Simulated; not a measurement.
A set of cells, compared by their band gap.

Cell A: Ga2O3 (C2/m), 10 atoms in the cell, k-point mesh 12×6×12 on the run's own vectors.
```cif
data_Ga4O6
_chemical_formula_sum 'Ga4 O6'
_space_group_name_H-M_alt 'P 1'
_space_group_IT_number 1
_cell_length_a 3.08324
_cell_length_b 5.87725
_cell_length_c 6.41541
_cell_angle_alpha 103.291
_cell_angle_beta 103.904
_cell_angle_gamma 90.000
loop_
_space_group_symop_operation_xyz
  'x, y, z'
loop_
_atom_site_label
_atom_site_type_symbol
_atom_site_fract_x
_atom_site_fract_y
_atom_site_fract_z
_atom_site_occupancy
Ga1 Ga 0.34150 0.68577 0.68301 1
Ga2 Ga 0.65850 0.31423 0.31699 1
Ga3 Ga 0.91008 0.20525 0.82017 1
Ga4 Ga 0.08992 0.79475 0.17983 1
O1 O 0.50398 0.74333 0.00796 1
O2 O 0.49602 0.25667 0.99204 1
O3 O 0.82631 0.43567 0.65263 1
O4 O 0.17369 0.56433 0.34737 1
O5 O 0.16352 0.10922 0.32705 1
O6 O 0.83648 0.89078 0.67295 1
```

Cell B: Ga2O3 (corundum, R-3c), 10 atoms in the cell, k-point mesh 8×8×8 on the run's own vectors.
```cif
data_Ga12O18
_chemical_formula_sum 'Ga12 O18'
_space_group_name_H-M_alt 'R-3c :H'
_space_group_IT_number 167
_space_group_name_Hall '-R 3 2"c'
_cell_length_a 5.05766
_cell_length_b 5.05766
_cell_length_c 13.62249
_cell_angle_alpha 90.000
_cell_angle_beta 90.000
_cell_angle_gamma 120.000
loop_
_atom_site_label
_atom_site_type_symbol
_atom_site_symmetry_multiplicity
_atom_site_Wyckoff_symbol
_atom_site_fract_x
_atom_site_fract_y
_atom_site_fract_z
_atom_site_occupancy
Ga1 Ga 12 c 0.00000 0.00000 0.14416 1
O1 O 18 e 0.30312 0.30312 0.25000 1
```
(The calculation used a cell of 10 atoms; values per cell refer to that cell.)

All numbers come from an electronic-structure code, plane waves with PAW, the program's default PAW set, cutoff 420 eV, 500 eV for r2SCAN. The structures are at rest with PBE; other levels are single points on them. HSE06 runs on coarser k-point meshes, which give the PBE gaps of the finer ones within 0.03 eV. Neutral cells; Fermi-Dirac smearing of at most 0.05 eV in the solids, energies taken to zero width. The lattices are those relaxed with PBE, so at other levels the solids can be strained, which adds to the spread. Cells are local rest points, mostly with their start's symmetry. The runs are scalar-relativistic, without spin-orbit coupling. A dispersion term ran beside these levels; it doesn't touch the electrons. Gaps are highest filled to lowest empty Kohn-Sham level on the run's k-point mesh, states of defects and surfaces included; edges off the mesh make the true gap smaller, and under 0.08 eV counts as none.

Question: Predict the band gap (eV) of each cell with HSE06.

Answer: 
```csv
cell,HSE06
A,3.80
B,4.13
```

With HSE06 the value of B exceeds that of A by 0.33 eV.

Question: How do the other levels compare?

Answer: 
| cell | PBE | r2SCAN |
|---|---|---|
| A | 2.01 (indirect) | 2.65 (indirect) |
| B | 2.42 (indirect) | 3.09 (indirect) |

With PBE the value of B exceeds that of A by 0.41 eV. With r2SCAN the value of B exceeds that of A by 0.44 eV.
